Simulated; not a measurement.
Start of a relaxation of TaS2 on TaS2 on TaS2 on TaS2 (TaS2 trigonal-prismatic (1H); facing S atop S, which symmetry holds and which is mostly a maximum against sliding):

```yaml
crystal:
  lattice:
    - [3.31285, 0.00000, 0.00000]
    - [-1.65642, 2.86901, 0.00000]
    - [0.00000, 0.00000, 39.86000]
  atoms:
    - { symbol: S, position: [0.66667, 0.33333, 0.22579] }
    - { symbol: Ta, position: [0.33333, 0.66667, 0.26518] }
    - { symbol: S, position: [0.66667, 0.33333, 0.30457] }
    - { symbol: S, position: [0.66667, 0.33333, 0.38234] }
    - { symbol: Ta, position: [0.00000, 0.00000, 0.42173] }
    - { symbol: S, position: [0.66667, 0.33333, 0.46111] }
    - { symbol: S, position: [0.66667, 0.33333, 0.53889] }
    - { symbol: Ta, position: [0.33333, 0.66667, 0.57827] }
    - { symbol: S, position: [0.66667, 0.33333, 0.61766] }
    - { symbol: S, position: [0.66667, 0.33333, 0.69543] }
    - { symbol: Ta, position: [0.00000, 0.00000, 0.73482] }
    - { symbol: S, position: [0.66667, 0.33333, 0.77421] }
```

The numbers are results of PBE+D3(BJ) (plane waves to 420 eV, PAW), not measurements. Scalar-relativistic, without spin–orbit coupling; the runs are not spin-polarised. Its k-point mesh 15×15×1, Fermi–Dirac width 0.05 eV. A dipole correction is on.

Held fixed: the whole cell; free forces relaxed under 0.012 eV/Å.

Q: What does it relax into, and how much energy is released?

A: The energy falls by 0.060 eV, and the end has space group P-3m1, which the start had and the run cannot lower; the largest move of an atom within the cell is 0.359 Å (S3).

```yaml
crystal:
  lattice:
    - [3.31285, 0.00000, 0.00000]
    - [-1.65642, 2.86901, 0.00000]
    - [0.00000, 0.00000, 39.86000]
  atoms:
    - { symbol: S, position: [0.66667, 0.33333, 0.21702] }
    - { symbol: Ta, position: [0.33333, 0.66667, 0.25643] }
    - { symbol: S, position: [0.66667, 0.33333, 0.29556] }
    - { symbol: S, position: [0.66667, 0.33333, 0.37962] }
    - { symbol: Ta, position: [0.00000, 0.00000, 0.41887] }
    - { symbol: S, position: [0.66667, 0.33333, 0.45808] }
    - { symbol: S, position: [0.66667, 0.33333, 0.54192] }
    - { symbol: Ta, position: [0.33333, 0.66667, 0.58113] }
    - { symbol: S, position: [0.66667, 0.33333, 0.62038] }
    - { symbol: S, position: [0.66667, 0.33333, 0.70444] }
    - { symbol: Ta, position: [0.00000, 0.00000, 0.74357] }
    - { symbol: S, position: [0.66667, 0.33333, 0.78298] }
```
